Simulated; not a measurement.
## (HfC)9/(NaF)5 rock salt (001) superlattice on NaF

A (001) superlattice of 9 layers of HfC and 5 of NaF (both in the rock salt type), in-plane lattice that of NaF; the cell holds Hf9C9Na5F5. HfC is a metal, and barriers are from its Fermi level to the edges of the other layer.

Calculation: PBE (plane waves to 420 eV, PAW). Scalar-relativistic, without spin–orbit coupling. Its k-point mesh 11×11×1, Fermi–Dirac width 0.05 eV.

The period comes out as 32.92 Å and the in-plane lattice vector is 3.324 Å. The strain of bulk HfC held on this lattice, in plane and along the normal is +1.05 %, then -0.45 %. The hole barrier (PBE) is 4.93 eV and the electron barrier (PBE) is 1.16 eV.

```
CELL_PARAMETERS angstrom
      3.32374     0.00000     0.00000
      0.00000     3.32374     0.00000
      0.00000     0.00000    32.91741
ATOMIC_POSITIONS crystal
  Hf 0.00000 0.00000 0.00410
  C  0.50000 0.50000 0.00260
  Hf 0.50000 0.50000 0.07322
  C  0.00000 0.00000 0.07228
  Hf 0.00000 0.00000 0.14325
  C  0.50000 0.50000 0.14291
  Hf 0.50000 0.50000 0.21359
  C  0.00000 0.00000 0.21343
  Hf 0.00000 0.00000 0.28385
  C  0.50000 0.50000 0.28385
  Hf 0.50000 0.50000 0.35410
  C  0.00000 0.00000 0.35426
  Hf 0.00000 0.00000 0.42444
  C  0.50000 0.50000 0.42479
  Hf 0.50000 0.50000 0.49447
  C  0.00000 0.00000 0.49541
  Hf 0.00000 0.00000 0.56360
  C  0.50000 0.50000 0.56510
  Na 0.50000 0.50000 0.64130
  F  0.00000 0.00000 0.63992
  Na 0.00000 0.00000 0.71231
  F  0.50000 0.50000 0.71255
  Na 0.50000 0.50000 0.78385
  F  0.00000 0.00000 0.78385
  Na 0.00000 0.00000 0.85538
  F  0.50000 0.50000 0.85514
  Na 0.50000 0.50000 0.92639
  F  0.00000 0.00000 0.92778
```
